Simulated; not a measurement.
# Point defect H interstitial in TaP (I4_1md)

Method: PBE, PAW (plane waves to 420 eV). Details: 72-site cell; 4×4×3 shifted k-points; start: void with 3P nearest; no spin–orbit coupling; not converged in cell size; the relaxation kept the symmetry of the starting site; relaxed from one start, so a lower configuration may exist; flagged in the runs: a host that isn't quite at rest in this cell.

Neighbours after relaxation, in Å: of the H atom: Ta 1.91, Ta 1.95, Ta 1.95.

The name describes the start; the neighbours show where the atoms ended.

```csv
charge,moment (μB),largest move off a lattice site (Å)
0,not spin-polarised,0.04
```

Flagged in the runs: a host that isn't quite at rest in this cell.
